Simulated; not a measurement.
The reference is BeS in the zinc blende structure (space group F-43m, No. 216; a = 4.796 Å). Axes: x, y, z lie along the cube axes.

Structures relaxed with DFT with LDA, PAW potentials and a 420 eV plane-wave cutoff, no spin-orbit coupling.

Base:

Simulated powder pattern, Cu Kα1, λ = 1.54056 Å (kinematic, ideal powder, no thermal factors, no anomalous dispersion; the 8 strongest lines at most, above 2 %, up to 2θ = 90°):

```json
[
 {"2θ (°)": "32.30", "I/Imax (%)": "100", "hkl": "(111)"},
 {"2θ (°)": "37.47", "I/Imax (%)": "30", "hkl": "(200)"},
 {"2θ (°)": "54.03", "I/Imax (%)": "40", "hkl": "(220)"},
 {"2θ (°)": "64.37", "I/Imax (%)": "34", "hkl": "(311)"},
 {"2θ (°)": "67.60", "I/Imax (%)": "6.1", "hkl": "(222)"},
 {"2θ (°)": "79.94", "I/Imax (%)": "6.4", "hkl": "(400)"},
 {"2θ (°)": "88.86", "I/Imax (%)": "15", "hkl": "(331)"}
]
```

After one change:

Simulated powder pattern, Cu Kα1, λ = 1.54056 Å (kinematic, ideal powder, no thermal factors, no anomalous dispersion; the 8 strongest lines at most, above 2 %, up to 2θ = 90°):

| 2θ (°) | I/Imax (%) |
|---|---|
| 32.03 | 100 |
| 36.52 | 11 |
| 37.47 | 20 |
| 53.32 | 27 |
| 54.03 | 13 |
| 62.94 | 12 |
| 64.21 | 22 |
| 87.58 | 10.0 |

**Question.** Which of these changes matches the shifts?
A) uniaxial strain ε_zz = +2.50 %
B) uniaxial strain ε_zz = +0.50 %
C) uniaxial strain ε_zz = +3.00 %
D) uniaxial strain ε_zz = −3.00 %

**Answer.** A, uniaxial strain ε_zz = +2.50 %. Its volume per atom is 14.14 Å³ against 13.79 Å³, and its space group is I-4m2 (No. 119).

Stability against distortions was not tested.
